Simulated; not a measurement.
BN (zincblende, strained to R3m), PBE, rigid bands run with an electronic-structure code: Condition of this run: biaxial stress in (111) of -18 GPa (compression positive) (the target of the relaxation). band gap 4.37 eV, N_c = 2.19e19 cm⁻³ and N_v = 2.46e19 cm⁻³ at 300 K, conductivity masses of 0.395 mₑ (electrons) and 0.675 mₑ (holes). Take k_BT = 0.02585 eV.

**Question.** What thermal injection velocity √(2k_BT/πm) limits a ballistic channel?

**Answer.** 8.56e6 cm/s for electrons and 6.55e6 cm/s for holes, a ratio of √(m_h/m_e) = 1.31, for dilute carriers.

**Question.** A film of it is 5 nm thick. Estimate the confinement energies in an infinite well.

**Answer.** ħ²π²/(2m t²) = 0.376 eV·nm²/(m/mₑ × t²) gives 38.1 meV for electrons and 22.3 meV for holes, so the gap would widen to about 4.43 eV. Finite barriers and nonparabolic bands lower this, and with several valleys or bands the heaviest mass along the normal sets the lowest level, not this average.

**Question.** Find the intrinsic carrier density and the intrinsic Fermi level.

**Answer.** n_i = √(N_c N_v) exp(−E_g/2k_BT) = 4.5e-18 cm⁻³. The level lies (k_BT/2) ln(N_v/N_c) = 2 meV from mid-gap (positive towards the conduction band). Each 0.1 eV added to the gap lowers n_i by a factor of 6.9.

Rigid, parabolic bands with the computed gap; masses take one relaxation time for all states and are averaged over directions, though under this stress holes are much lighter along [111] than in the (111) plane. Spin-orbit coupling is left out. Geometry: cell and atoms relaxed with PBEsol.
